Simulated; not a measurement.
Consider this model of amorphous Pd$_{20}$Ni$_{20}$P$_{10}$. The frame is taken from the quench, at a set temperature of 300 K (mean kinetic temperature of the stretch 290 K), run with the CHGNet potential and a short-range wall. The volume is set by the preparation, not predicted. It is a model cell: composition and starting density were chosen by hand, and all elements were melted together. Levels lie close to the Fermi energy in this frame, and no moments were tried. The stretch lasted under a few ps.

```yaml
crystal:
  lattice:
    - [8.65349, 0.00000, 0.00000]
    - [0.00000, 8.65349, 0.00000]
    - [0.00000, 0.00000, 8.65349]
  atoms:
    - { symbol: Pd, position: [0.90729, 0.96007, 0.40792] }
    - { symbol: Pd, position: [0.38279, 0.72481, 0.93934] }
    - { symbol: Pd, position: [0.78204, 0.37828, 0.00304] }
    - { symbol: Pd, position: [0.46383, 0.32746, 0.91058] }
    - { symbol: Pd, position: [0.54330, 0.33179, 0.54116] }
    - { symbol: Pd, position: [0.80937, 0.90620, 0.77237] }
    - { symbol: Pd, position: [0.04167, 0.73270, 0.65335] }
    - { symbol: Pd, position: [0.80220, 0.52381, 0.69660] }
    - { symbol: Pd, position: [0.88949, 0.87196, 0.07686] }
    - { symbol: Pd, position: [0.03216, 0.35254, 0.82925] }
    - { symbol: Pd, position: [0.67149, 0.10023, 0.98195] }
    - { symbol: Pd, position: [0.29234, 0.18155, 0.68001] }
    - { symbol: Pd, position: [0.39106, 0.05887, 0.38469] }
    - { symbol: Pd, position: [0.22351, 0.17747, 0.09005] }
    - { symbol: Pd, position: [0.13484, 0.94084, 0.85998] }
    - { symbol: Pd, position: [0.29872, 0.50860, 0.71594] }
    - { symbol: Pd, position: [0.03866, 0.39552, 0.23577] }
    - { symbol: Pd, position: [0.17359, 0.88248, 0.19984] }
    - { symbol: Pd, position: [0.06413, 0.63935, 0.97231] }
    - { symbol: Pd, position: [0.36301, 0.86873, 0.65559] }
    - { symbol: Ni, position: [0.98122, 0.66395, 0.34712] }
    - { symbol: Ni, position: [0.27864, 0.56486, 0.19348] }
    - { symbol: Ni, position: [0.73718, 0.49864, 0.38723] }
    - { symbol: Ni, position: [0.48741, 0.27537, 0.20171] }
    - { symbol: Ni, position: [0.03073, 0.10114, 0.63899] }
    - { symbol: Ni, position: [0.86834, 0.25451, 0.45496] }
    - { symbol: Ni, position: [0.25087, 0.66199, 0.46169] }
    - { symbol: Ni, position: [0.70693, 0.69182, 0.94655] }
    - { symbol: Ni, position: [0.40749, 0.01376, 0.93700] }
    - { symbol: Ni, position: [0.28588, 0.36662, 0.42280] }
    - { symbol: Ni, position: [0.64272, 0.04006, 0.25399] }
    - { symbol: Ni, position: [0.93214, 0.14190, 0.15475] }
    - { symbol: Ni, position: [0.76273, 0.22395, 0.72242] }
    - { symbol: Ni, position: [0.04174, 0.44415, 0.53593] }
    - { symbol: Ni, position: [0.63232, 0.93335, 0.51906] }
    - { symbol: Ni, position: [0.44398, 0.78567, 0.27940] }
    - { symbol: Ni, position: [0.11692, 0.14918, 0.37891] }
    - { symbol: Ni, position: [0.55431, 0.54562, 0.12454] }
    - { symbol: Ni, position: [0.55520, 0.66098, 0.55550] }
    - { symbol: Ni, position: [0.71749, 0.76538, 0.30036] }
    - { symbol: P, position: [0.84075, 0.59841, 0.16056] }
    - { symbol: P, position: [0.54626, 0.08564, 0.72441] }
    - { symbol: P, position: [0.45808, 0.53101, 0.35683] }
    - { symbol: P, position: [0.17505, 0.92483, 0.48863] }
    - { symbol: P, position: [0.55094, 0.55558, 0.80225] }
    - { symbol: P, position: [0.22831, 0.42323, 0.00964] }
    - { symbol: P, position: [0.56993, 0.85891, 0.07753] }
    - { symbol: P, position: [0.73371, 0.28249, 0.24764] }
    - { symbol: P, position: [0.79000, 0.73533, 0.54183] }
    - { symbol: P, position: [0.94440, 0.11889, 0.87781] }
```

Calculation: PBE, scalar-relativistic without spin-orbit coupling (plane waves to 420 eV, PAW). Sampling: one k-point at (1/4, 1/4, 1/4); Fermi-Dirac width 0.1 eV; no spin polarisation. One k-point is coarse where levels lie close to the Fermi energy, as here: forces can move by some tenths of an eV/Å on a denser mesh.

**Question.** What static pressure (without the ions' kinetic part) does the frame have on this sampling and cutoff?

**Answer.** 6.39 GPa

**Question.** List the forces that the calculation returns.

**Answer.** 
```json
[
 {"atom": "Pd1", "Fx": "0.03", "Fy": "-0.38", "Fz": "0.08"},
 {"atom": "Pd2", "Fx": "-0.32", "Fy": "-0.34", "Fz": "0.24"},
 {"atom": "Pd3", "Fx": "0.07", "Fy": "1.38", "Fz": "-0.05"},
 {"atom": "Pd4", "Fx": "0.18", "Fy": "0.05", "Fz": "-0.07"},
 {"atom": "Pd5", "Fx": "0.64", "Fy": "-0.39", "Fz": "0.50"},
 {"atom": "Pd6", "Fx": "-0.44", "Fy": "-0.04", "Fz": "-0.93"},
 {"atom": "Pd7", "Fx": "0.31", "Fy": "-0.41", "Fz": "-0.32"},
 {"atom": "Pd8", "Fx": "-0.48", "Fy": "-0.43", "Fz": "0.29"},
 {"atom": "Pd9", "Fx": "-0.26", "Fy": "-0.03", "Fz": "0.17"},
 {"atom": "Pd10", "Fx": "1.35", "Fy": "0.58", "Fz": "-0.61"},
 {"atom": "Pd11", "Fx": "0.52", "Fy": "-0.36", "Fz": "-0.56"},
 {"atom": "Pd12", "Fx": "0.79", "Fy": "0.59", "Fz": "0.01"},
 {"atom": "Pd13", "Fx": "-0.13", "Fy": "0.13", "Fz": "0.26"},
 {"atom": "Pd14", "Fx": "-0.04", "Fy": "-0.29", "Fz": "0.03"},
 {"atom": "Pd15", "Fx": "0.18", "Fy": "-0.25", "Fz": "1.42"},
 {"atom": "Pd16", "Fx": "-0.49", "Fy": "0.42", "Fz": "-0.27"},
 {"atom": "Pd17", "Fx": "0.13", "Fy": "0.90", "Fz": "-0.28"},
 {"atom": "Pd18", "Fx": "0.22", "Fy": "-0.25", "Fz": "0.46"},
 {"atom": "Pd19", "Fx": "-0.14", "Fy": "-0.48", "Fz": "0.17"},
 {"atom": "Pd20", "Fx": "0.70", "Fy": "-0.37", "Fz": "0.20"},
 {"atom": "Ni21", "Fx": "0.68", "Fy": "0.54", "Fz": "0.92"},
 {"atom": "Ni22", "Fx": "-0.80", "Fy": "0.83", "Fz": "0.18"},
 {"atom": "Ni23", "Fx": "-0.15", "Fy": "-0.12", "Fz": "-0.33"},
 {"atom": "Ni24", "Fx": "-0.02", "Fy": "0.22", "Fz": "0.70"},
 {"atom": "Ni25", "Fx": "-1.27", "Fy": "0.07", "Fz": "-0.59"},
 {"atom": "Ni26", "Fx": "-0.61", "Fy": "-0.28", "Fz": "0.30"},
 {"atom": "Ni27", "Fx": "0.14", "Fy": "-0.05", "Fz": "-0.24"},
 {"atom": "Ni28", "Fx": "0.07", "Fy": "-0.46", "Fz": "-0.05"},
 {"atom": "Ni29", "Fx": "-0.28", "Fy": "0.10", "Fz": "-0.35"},
 {"atom": "Ni30", "Fx": "-0.80", "Fy": "-0.05", "Fz": "-0.32"},
 {"atom": "Ni31", "Fx": "0.70", "Fy": "-0.39", "Fz": "0.70"},
 {"atom": "Ni32", "Fx": "-0.55", "Fy": "-0.18", "Fz": "-0.33"},
 {"atom": "Ni33", "Fx": "0.28", "Fy": "-0.39", "Fz": "-0.43"},
 {"atom": "Ni34", "Fx": "0.56", "Fy": "-0.06", "Fz": "0.06"},
 {"atom": "Ni35", "Fx": "-0.51", "Fy": "1.02", "Fz": "0.90"},
 {"atom": "Ni36", "Fx": "0.10", "Fy": "0.02", "Fz": "0.22"},
 {"atom": "Ni37", "Fx": "0.35", "Fy": "0.55", "Fz": "-0.09"},
 {"atom": "Ni38", "Fx": "0.42", "Fy": "0.09", "Fz": "0.51"},
 {"atom": "Ni39", "Fx": "-0.95", "Fy": "-0.70", "Fz": "0.32"},
 {"atom": "Ni40", "Fx": "-0.72", "Fy": "0.00", "Fz": "-0.59"},
 {"atom": "P41", "Fx": "0.25", "Fy": "-0.15", "Fz": "-1.43"},
 {"atom": "P42", "Fx": "-0.13", "Fy": "-0.09", "Fz": "-0.33"},
 {"atom": "P43", "Fx": "0.71", "Fy": "-0.08", "Fz": "0.52"},
 {"atom": "P44", "Fx": "-0.78", "Fy": "-0.22", "Fz": "-0.85"},
 {"atom": "P45", "Fx": "-0.08", "Fy": "0.06", "Fz": "-0.45"},
 {"atom": "P46", "Fx": "-0.09", "Fy": "-0.16", "Fz": "-1.22"},
 {"atom": "P47", "Fx": "0.12", "Fy": "0.63", "Fz": "0.15"},
 {"atom": "P48", "Fx": "-0.12", "Fy": "-0.82", "Fz": "0.24"},
 {"atom": "P49", "Fx": "1.31", "Fy": "0.70", "Fz": "-0.33"},
 {"atom": "P50", "Fx": "-0.65", "Fy": "-0.65", "Fz": "1.46"}
]
```
(forces in eV/Å)
